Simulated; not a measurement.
## FeS2, pressure series

Start from FeS2 (space group Pnnm, No. 58; non-magnetic).

```
CELL_PARAMETERS angstrom
      4.36748     0.00000     0.00000
      0.00000     5.33315     0.00000
      0.00000     0.00000     3.34441
ATOMIC_POSITIONS crystal
  Fe 0.50000 0.50000 0.50000
  Fe 0.00000 0.00000 0.00000
  S  0.70718 0.87443 0.50000
  S  0.20718 0.62557 0.00000
  S  0.79282 0.37443 0.00000
  S  0.29282 0.12557 0.50000
```

Cell and atoms are relaxed at each pressure.

The values are results of PBEsol (PAW, no SOC), not measurements.

```csv
P (GPa),V (Å³/atom)
-2.00,13.138
-1.00,13.059
3.00,12.769
7.00,12.511
15.00,12.069
30.00,11.419
50.00,10.770
75.00,10.159
100.00,9.683
```

A third-order Birch–Murnaghan fit to these points gives V₀ = 12.98 Å³/atom, B₀ = 175 GPa and B₀′ = 4.5. At pressure 100 GPa the volume is 74.6 % of V₀.

Between the base and pressure 15 GPa the gap moves from 0.92 eV to 1.08 eV, a mean slope of 11 meV/GPa.

Load acts through the strain it causes; cell and atoms are relaxed under it. No phonon test of stability was made. Competing high-pressure phases were not computed. Starting moments died away, wholly or in part, for the base; another magnetic solution may exist. The final runs are not spin-polarised.
